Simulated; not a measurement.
## Harmonic thermodynamics of zinc blende CuCl

Per mole of formula units at the relaxed static volume; finite displacements on a 6×6×6 mesh, PBE, k mesh 6×6×6; sums on an interpolated 12×12×12 mesh. Dynamical quadrupoles are not included, which affects long acoustic waves in this non-centrosymmetric crystal. Zero-point energy 4.57 kJ/mol.

```
T (K)  F_vib (kJ/mol)  S (J/mol/K)  C_V (J/mol/K)
-----  --------------  -----------  -------------
100              2.66         40.1           36.6
150              0.23         56.3           42.8
200             -2.91         69.0           45.6
250             -6.63         79.3           47.0
300               [?]          [?]            [?]
400            -20.35        101.9           48.7
600            -42.85        121.8           49.4
800            -68.70        136.0           49.6
1000           -97.05        147.1           49.7
```

Task: Complete the blanks.

Result: 
- 300, F_vib (kJ/mol): -10.82
- 300, S (J/mol/K): 88.0
- 300, C_V (J/mol/K): 47.9

No phase change or melting is allowed for: the numbers belong to this structure as given.
